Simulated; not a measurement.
A computed series for CaO: thickness series

Start from CaO in the rock salt structure (space group Fm-3m, No. 225; a = 4.831 Å). Axes: x, y, z lie along the cube axes.

Free-standing slabs (2 atom(s) a layer) normal to the z axis with 15 Å of vacuum; in-plane cell held at bulk.

The values are results of PBE (PAW, no spin-orbit coupling), not measurements.

Candidates:
(a) 1 layer
(b) 7 layers
(c) 4 layers
(d) 3 layers

Base values:

| Item | Value |
|---|---|
| Band gap | 3.66 eV |

**Question.** Order them by band gap, lowest first.

**Answer.** (a) 1 layer (2.15 eV), (d) 3 layers (2.82 eV), (c) 4 layers (2.89 eV), (b) 7 layers (2.97 eV)

No phonon test of stability was made.
